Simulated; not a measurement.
**Fault energy of cubic GaN on sliding a {111} shuffle plane along <112>**

Cell of 6 layers at fixed height, atoms free along the normal alone. Materials are held in the type named, stable or not.

Calculation: PBE (plane waves to 420 eV, PAW). Scalar-relativistic, without spin–orbit coupling; PBE gaps are too small against experiment.

| slide (a/6<112>) | γ (mJ/m²) |
|---|---|
| 0.2 | 200 |
| 0.4 | 719 |
| 0.5 | 1048 |
| 0.6 | 1381 |
| 0.8 | 1895 |
| 1.25 | 2022 |
| 1.5 | 2313 |
| 1.75 | 2915 |
